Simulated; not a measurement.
Alloy series in SrZrO3

Base system: SrZrO$_{3}$ in the cubic perovskite structure (space group Pm-3m, No. 221).

SrZrO3 is orthorhombic at room temperature; its high-temperature phase, used here, has the cubic space group Pm-3m (No. 221), the cubic perovskite structure, Pearson symbol cP5. Lattice parameters: a = b = c = 4.1299 Å, α = β = γ = 90.00°. Sr on 1b has 12 O at 2.920 Å (cuboctahedral). Zr on 1a is coordinated by 6 O at 2.065 Å (octahedral). O on 3d is surrounded by 2 Zr at 2.065 Å and 4 Sr at 2.920 Å (octahedral). (Neighbours: up to the widest gap in distance over summed covalent radii, below 1.35, at either atom; cation-cation and far metal-metal contacts left out.)

The other end (x = 1) is SrMoO3 in the cubic perovskite structure (space group Pm-3m, No. 221; a model cell, its experimental status unchecked): 12.33 Å³/atom, gap zero.

Mo replaces a fraction x of Zr; each row is one arrangement (x, atoms in the cell, starting space group or random), fully relaxed.

Calculations: DFT with PBEsol, PAW potentials and a 420 eV plane-wave cutoff, without spin-orbit coupling.

Notes on the quantities. deviation of the volume from the linear: Vegard-type) interpolation.

| change | density | deviation of the volume from the linear | shortest interatomic distance |
|---|---|---|---|
| base | 5.35 g/cm³ | – | 2.065 Å |
| x(Mo) = 0.5, 10 atoms, P4/mmm (arrangement A) | 5.76 g/cm³ | 0.0 % | 1.993 Å |
| x(Mo) = 0.5, 10 atoms, Fm-3m | 5.78 g/cm³ | [?] | [?] |
| x(Mo) = 0.5, 10 atoms, P4/mmm (arrangement B) | 5.77 g/cm³ | -0.2 % | 1.979 Å |

What belongs in the blanks?


- x(Mo) = 0.5, 10 atoms, Fm-3m, deviation of the volume from the linear: -0.3 %
- x(Mo) = 0.5, 10 atoms, Fm-3m, shortest interatomic distance: 1.970 Å

These are small ordered cells, not random alloys; other orderings at the same x differ. No phonon test of stability was made. No Hubbard U is applied, and correlation can decide whether such a compound is a metal. All final runs are without spin polarisation. Many cubic perovskites are stable only at high temperature; tilts and polar distortions were not tested.
